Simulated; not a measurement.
A periodic cell of Li (bcc) whose third vector is tilted, so that it holds one planar fault; atoms relaxed along the normal.

```xyz
12
Lattice="2.9752 0.0000 0.0000 0.0000 4.8585 0.0000 2.4794 0.0000 16.8304" Properties=species:S:1:pos:R:3 pbc="T T T"
Li     1.9835     2.4293     6.3119
Li     0.9917     0.0000     4.9065
Li     0.0000     2.4293     3.5069
Li     1.9835     0.0000     2.0779
Li     0.9917     2.4293     0.7251
Li     0.0000     0.0000    16.1053
Li     1.9835     2.4293    14.7526
Li     0.9917     0.0000    13.3235
Li     0.0000     2.4293    11.9239
Li     1.9835     0.0000    10.5185
Li     0.9917     2.4293     9.1164
Li     0.0000     0.0000     7.7140
```

k-points: Γ-centred 14×8×3 mesh; occupations: Fermi-Dirac, 0.10 eV; spin polarisation not allowed. Spin-orbit coupling is left out.

By how much is the crystal slipped, and what fault energy does the program with PBE give against the unslipped cell?

On the {112} plane the upper crystal moved by 10/12 of 1/2<111>, a shift of (2.48, 0.00) Å; the fault energy is 25 mJ/m² at the held height of the stack.
